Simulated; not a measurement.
Start from AlSb in the zinc blende structure (space group F-43m, No. 216; a = 6.226 Å). Axes: x, y, z lie along the cube axes.

Now apply this change: the cell is compressed by 1.06 % along y with no lateral relaxation; the atoms relax in the strained cell.

Levels (PAW): PBE (420 eV, no SOC); r2SCAN (500 eV, scalar-relativistic without spin-orbit coupling); HSE06 (420 eV, scalar-relativistic without spin-orbit coupling); PBE+SOC (420 eV, with spin-orbit coupling).

One geometry, relaxed with PBE, under each level:

The valence-band top lists the three highest levels at Γ (Kramers pairs under SOC), from the VBM.

| level | band gap | lowest conduction level above the VBM at special points | valence-band top at Γ | electron mass | hole mass | pressure |
|---|---|---|---|---|---|---|
| PBE | 1.18 eV | M 1.21 eV; N 1.23 eV; X 1.27 eV; Γ 1.32 eV | 0.00, -0.05, -0.05 eV | 1.1 mₑ along k, 0.22 mₑ across (off the special points) | 0.080 mₑ along y, 0.36 mₑ across (at Γ) | 0.53 GPa |
| r2SCAN | 1.44 eV | M 1.47 eV; N 1.61 eV; X 1.53 eV; Γ 1.89 eV | – | 1.0 mₑ along k, 0.22 mₑ across (off the special points) | 0.10 mₑ along y, 0.35 mₑ across (at Γ) | -0.69 GPa |
| HSE06 | ___ | ___ | – | – | – | – |
| PBE+SOC | 0.99 eV | M 1.02 eV; N 1.04 eV; X 1.07 eV; Γ 1.14 eV | 0.00, -0.04, -0.68 eV | 1.1 mₑ along k, 0.22 mₑ across (off the special points) | – | 0.53 GPa |

Task: Give the withheld HSE06 results.

Result: 
- HSE06, band gap: 1.71 eV
- HSE06, lowest conduction level above the VBM at special points: M 1.75 eV; N 1.86 eV; X 1.80 eV; Γ 2.09 eV

Single points use the geometry relaxed with PBE. Their cutoffs differ, which shifts pressures a little. HSE06 gaps are upper bounds (no full band path). Differences between runs with and without spin-orbit coupling are approximate. With Sb present, leaving out spin-orbit coupling can change the band edges. Masses are band curvatures over ±0.01 Å⁻¹ around the edge. Along k means along the line from Γ to the band edge. No phonon test of stability was made. k-point labels follow each cell's own Brillouin zone.
